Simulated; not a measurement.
The reference is TaC in the rock salt structure (space group Fm-3m, No. 225; a = 4.4400 Å; relaxed with 0.1 eV smearing). Axes: x, y, z lie along the cube axes.

Perturbation: uniaxial stress, 5 GPa compression along x; all other stress components relax to zero.

Levels (PAW): PBEsol (420 eV, no spin-orbit coupling); r2SCAN (500 eV, spin-orbit coupling left out).

The geometry is relaxed with PBEsol.

- PBEsol pressure = 1.7 GPa

With r2SCAN at the same geometry, the pressure grows by 5.3 GPa, from 1.7 GPa to 7.0 GPa.

Single points use the geometry relaxed with PBEsol. Their cutoffs differ, which shifts pressures a little. Load acts through the strain it causes; cell and atoms are relaxed under it. Stability under load was not tested beyond the relaxation. All final runs are without spin polarisation. An odd electron count without spin: TaC.
